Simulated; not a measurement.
Start from a 16-atom supercell of NbAs (space group I4_1md, No. 109) at its relaxed geometry.

```yaml
crystal:
  lattice:
    - [-1.71967, 1.71967, 5.79648]
    - [6.87869, 0.00000, 0.00000]
    - [0.00000, 6.87869, 0.00000]
  atoms:
    - { symbol: Nb, position: [0.99748, 0.49937, 0.50063] }
    - { symbol: Nb, position: [0.99748, 0.99937, 0.50063] }
    - { symbol: Nb, position: [0.99748, 0.49937, 0.00063] }
    - { symbol: Nb, position: [0.99748, 0.99937, 0.00063] }
    - { symbol: Nb, position: [0.49748, 0.12437, 0.12563] }
    - { symbol: Nb, position: [0.49748, 0.62437, 0.12563] }
    - { symbol: Nb, position: [0.49748, 0.12437, 0.62563] }
    - { symbol: Nb, position: [0.49748, 0.62437, 0.62563] }
    - { symbol: As, position: [0.83452, 0.20863, 0.79137] }
    - { symbol: As, position: [0.83452, 0.70863, 0.79137] }
    - { symbol: As, position: [0.83452, 0.20863, 0.29137] }
    - { symbol: As, position: [0.83452, 0.70863, 0.29137] }
    - { symbol: As, position: [0.33452, 0.33363, 0.91637] }
    - { symbol: As, position: [0.33452, 0.83363, 0.91637] }
    - { symbol: As, position: [0.33452, 0.33363, 0.41637] }
    - { symbol: As, position: [0.33452, 0.83363, 0.41637] }
```

Method: PBEsol (PAW; 420 eV plane waves; scalar-relativistic without spin-orbit coupling).

Before the change:

The pressure comes out as 0.0 GPa. The mean distance from the defect site to its nearest host atoms is 2.61 Å.

Modification: a neutral As vacancy, atoms relaxed at fixed cell, starting from a slightly rattled geometry.

Task: Predict the new pressure, largest displacement of a host atom from its site in the perfect cell and mean distance from the defect site to its nearest host atoms.

Result: The pressure goes from zero to -3.5 GPa; the largest displacement of a host atom from its site in the perfect cell comes out as 0.04 Å; the mean distance from the defect site to its nearest host atoms stays 2.61 Å.

In so small a cell the defect repeats every few ångströms: this is an ordered compound, not a dilute defect. The final runs are not spin-polarised. The defect cell is not spin-polarised.
